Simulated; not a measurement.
Output of an unnamed-code run (abridged):

```
WARN dft: RAYON_NUM_THREADS=1 ignored (pool sized by the plan → 1); use --threads N
basis.fft_grid_basis auto: the FFT boxes are laid along the combinations [[1, 0, -1], [0, 1, -1], [0, 0, 1]] of the cell's own vectors, 2.776, 2.776 and 11.935 …
Pseudopotentials: kind: paw
Pseudopotential: Mo, paw, valence charge 14
Pseudopotential: Ir, paw, valence charge 17
Crystal: 5 atoms, lattice volume = 78.916 Å³
Basis set: ecut = 420 eV, 1569 PW (Γ), FFT grids on a1−a3, a2−a3, a3, exchange–correlation on 40×40×160 points (8 copies of the dense FFT grid, shifted against one another)
Bands: 44, of which v1, the nominal top of the filled ones, is band 37 counted from 1 (36 counted from 0)
Symmetry: 12 space group operations
Space group: R-3m (ITA 166), of the structure as read, at distance tolerance 4.3e-5 Å
k-points: 44 of 343
PAW frozen core: Mo, regenerated for the run's functional, and the local potential with it
PAW frozen core: Ir, regenerated for the run's functional, and the local potential with it
Initial density: superposition of atomic densities (chi_scale 0.1, normalization cell, long waves kept (reshape's long-wave potential 0.23 eV rms))
Initial wavefunctions: pseudopotential atomic-orbital guess
Eigensolver: davidson
Functional: x = pbesol(κ = 0.804, μ = 0.12345679012345678), c = pbesol(β = 0.046)
SCF iter   1: F=—  HF=-31392.720097 eV  |F-HF|=—  |Δ(HF+E_count)|=         —  Δρ=1.03e-1  dr2=1.96e1  ethr=3.10e-3  ⟨swp⟩=4.9  Hψ=5877  notcnv=0
all-band conjugate gradients solve this SCF's bands
preconditioner: auto → Kerker (q_TF=auto, 2.693 Å⁻¹)
SCF iter   2: F=—  HF=-31390.316075 eV  |F-HF|=—  |Δ(HF+E_count)|=    2.40e0  Δρ=5.68e-2  dr2=6.34e0  ethr=3.10e-3  ⟨swp⟩=2.7  Hψ=3815  notcnv=0  defer=2
SCF iter   3: F=—  HF=-31389.400477 eV  |F-HF|=—  |Δ(HF+E_count)|=   9.16e-1  Δρ=9.22e-3  dr2=1.25e-1  ethr=3.10e-3  ⟨swp⟩=3.9  Hψ=4244  notcnv=0  defer=2
SCF iter   4: F=—  HF=-31389.390197 eV  |F-HF|=—  |Δ(HF+E_count)|=   1.03e-2  Δρ=2.48e-3  dr2=4.99e-2  ethr=1.71e-4  ⟨swp⟩=2.2  Hψ=2478  notcnv=0
SCF iter   5: F=—  HF=-31389.388357 eV  |F-HF|=—  |Δ(HF+E_count)|=   1.84e-3  Δρ=8.64e-4  dr2=8.33e-3  ethr=6.83e-5  ⟨swp⟩=1.1  Hψ=1947  notcnv=0
SCF iter   6: F=—  HF=-31389.388065 eV  |F-HF|=—  |Δ(HF+E_count)|=   2.92e-4  Δρ=1.58e-4  dr2=4.83e-5  ethr=1.14e-5  ⟨swp⟩=1.0  Hψ=1952  notcnv=0
SCF iter   7: F=—  HF=-31389.388045 eV  |F-HF|=—  |Δ(HF+E_count)|=   1.95e-5  Δρ=3.18e-5  dr2=9.71e-7  ethr=6.61e-8  ⟨swp⟩=2.0  Hψ=2669  notcnv=0
SCF iter   8: F=—  HF=-31389.388045 eV  |F-HF|=—  |Δ(HF+E_count)|=   9.46e-8  Δρ=8.99e-6  dr2=2.86e-7  ethr=1.37e-10  ⟨swp⟩=6.1  Hψ=7792  notcnv=0
SCF iter   9: F=-31389.388045 eV  HF=-31389.388045 eV  |F-HF|=3.53e-8  |Δ(HF+E_count)|=   1.03e-8  Δρ=2.59e-6  dr2=3.65e-8  ethr=1.37e-10  ⟨swp⟩=3.0  Hψ=5386  notcnv=0
SCF 1 converged in 9 iterations: F = -31389.388045 eV  dr2 = 3.65e-8
SCF converged after 9 iterations
Free energy (F): -31389.388045 eV
Harris-Foulkes:  -31389.388045 eV  (|F-HF|=3.53e-8)
Internal energy: -31389.178136 eV  (E = F + TS)
E sigma→0 (E₀):  -31389.283091 eV
Entropy (-TS):   -0.209909 eV (-41.982 meV/atom)
Fermi energy:    20.789496 eV
--- Per-component energies (eV) ---
  E_band       = -374.993652
  E_kinetic    = 2224.501076
  E_local      = -4724.441408  (includes V_loc(G=0)·N_el)
  E_nonlocal   = 793.712727
  E_hartree    = 1694.075925
  E_xc         = -928.055903
  E_vxc        = -1130.833186  (∫ρ·V_xc dr)
  E_paw        = -21746.774973  (= ΣΔE_a)
  E_vpaw       = -926.090816  (= ΣTr[D̂ρ^β])
  E_aug_tail   = 0.000535  (compensation charges beyond the density's cutoff)
  E_ewald      = -8703.298664
  E_core_change = 1.102548  (= ΣΔE_core)
  E_smearing   = -0.209909  (= −TS)
  E_closure    = -0.000000  (closes the sum)
  Σ components = -31389.388045   (vs F -31389.388045, Δ=0.00e0)
--- Forces (eV/Å), atoms counted from 1 ---
  atom   1  Mo     0.00000000    -0.00000000    -0.02199243
  atom   2  Mo     0.00000000     0.00000000     0.02199243
  atom   3  Mo    -0.00000000     0.00000000     0.08943564
  atom   4  Mo    -0.00000000    -0.00000000    -0.08943564
  atom   5  Ir    -0.00000000     0.00000000     0.00000000
  max |Σ_I F_I| component: 1.52e-18 eV/Å
--- Stress (GPa, compression-positive) ---
      -10.225909       0.000000       0.000000
        0.000000     -10.225909       0.000000
        0.000000       0.000000      -7.563453
  P = ⅓ Tr σ = -9.3384 GPa (-93.384 kbar)
  The stress holds the Pulay correction. Without it, at fixed plane waves, as pw.x and ABINIT print it: P = -9.3643 GPa
--- Band table (eV; the first three rows and the last of 44) ---
  k-point 0: bands = ["-71.7944", "-40.0308", "-40.0269", "-39.8985", "-39.8184", "-28.5201", "-28.3514", "-28.3514", "-14.4909", "-14.2889", "-13.9696", "-13.5952", "-13.4430", "-13.4430", "-13.4402", "-13.4402", "-13.3235", "-13.3235", "-13.2666", [...]
  k-point 1: bands = ["-71.7884", "-39.9940", "-39.9909", "-39.8624", "-39.7885", "-28.5080", "-28.4432", "-28.3736", "-14.4224", "-14.2537", "-13.9690", "-13.7000", "-13.6636", "-13.6004", "-13.5180", "-13.4984", "-13.4956", "-13.4834", "-13.3792", [...]
  k-point 2: bands = ["-71.7749", "-39.9105", "-39.9089", "-39.7786", "-39.7224", "-28.6459", "-28.4805", "-28.4233", "-14.2987", "-14.2538", "-14.1813", "-14.1723", "-14.0817", "-13.9425", "-13.7871", "-13.6229", "-13.6156", "-13.5934", "-13.4997", [...]
  k-point 43: bands = ["-71.7884", "-39.9948", "-39.9900", "-39.8625", "-39.7884", "-28.5080", "-28.4432", "-28.3736", "-14.4161", "-14.2667", "-13.9584", "-13.7040", "-13.6636", "-13.6009", "-13.5177", "-13.4991", "-13.4949", "-13.4832", [...]
```

The structure:

```
CELL_PARAMETERS angstrom
      1.38790     0.80130    11.82670
     -1.38790     0.80130    11.82670
      0.00000    -1.60260    11.82670
ATOMIC_POSITIONS crystal
  Mo 0.60271 0.60271 0.60271
  Mo 0.39729 0.39729 0.39729
  Mo 0.20070 0.20070 0.20070
  Mo 0.79930 0.79930 0.79930
  Ir 0.00000 0.00000 0.00000
```

What input produced this log?

Other spellings and defaults could give the same log, and not every line can be read from it. The input that was run (DFT, PBEsol, plane waves, PAW files made with PBE):

Unnamed-code input:
```yaml
crystal:
  lattice:
    - [1.387895, 0.801302, 11.826700]
    - [-1.387895, 0.801302, 11.826700]
    - [0.000000, -1.602603, 11.826700]
  atoms:
    - { symbol: Mo, position: [0.602713, 0.602713, 0.602713] }
    - { symbol: Mo, position: [0.397287, 0.397287, 0.397287] }
    - { symbol: Mo, position: [0.200700, 0.200700, 0.200700] }
    - { symbol: Mo, position: [0.799300, 0.799300, 0.799300] }
    - { symbol: Ir, position: [0.000000, 0.000000, 0.000000] }
basis:
  ecutwfc: 420.0
kpoints:
  mp_grid:
    grid: [7, 7, 7]
hamiltonian:
  xc: pbesol
  pseudopotentials:
    paw: { folder: ./paw }
    kind: paw
scf:
  occupations:
    method: fermi_dirac
    width: 0.1
output:
  forces: true
  eigenvalues: true
  stress: true
```

The starting cell comes from a database of computed structures (which also holds hypothetical and non-ambient phases and stackings), without a prior relaxation at this level. Spin-orbit coupling is off. Spin polarisation is off. With a pressure of about -9 GPa the cell is away from its equilibrium volume at this level. The unnamed code's pressure includes its estimate of the finite-basis (Pulay) stress.

The unnamed code is a first-principles code.
